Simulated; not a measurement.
**Si on the Ge site in rutile GeO2**

Calculation: PBE, PAW (plane waves to 420 eV). The supercell holds 72 host sites (2×2×3 repeats of the unit cell), with a 2×2×2 shifted k-point sampling for the final energies. Site at the start: the Ge site. Finite-size correction: monopole term and site-potential alignment. Dielectric constants: PBE linear response of the host. These values are not converged in cell size to better than tenths of an eV.  Spin–orbit coupling is left out. Each state is the lowest found from its start.

```json
[
 {"charge": "+1*", "moment (μB)": "0.9", "largest move off a lattice site (Å)": "0.09", "image correction with alignment (eV)": "–"},
 {"charge": "0", "moment (μB)": "not spin-polarised", "largest move off a lattice site (Å)": "0.09", "image correction with alignment (eV)": "0.00"},
 {"charge": "−1*", "moment (μB)": "quenched", "largest move off a lattice site (Å)": "0.09", "image correction with alignment (eV)": "–"}
]
```

* At this level the carrier isn't localised at the defect: at charge +1 holes occupy the valence band; at charge −1 electrons occupy the conduction band. Such a state is shallow or no state of the defect, and this cell gives it no level.

Starting moments that weren't kept: charge −1 began with 1 μB and ended with 0.0.

Flagged in the runs: a doubtful potential alignment, a host whose relaxation on this sampling wasn't shown to rest.

All states together cost very roughly 90 core-minutes.
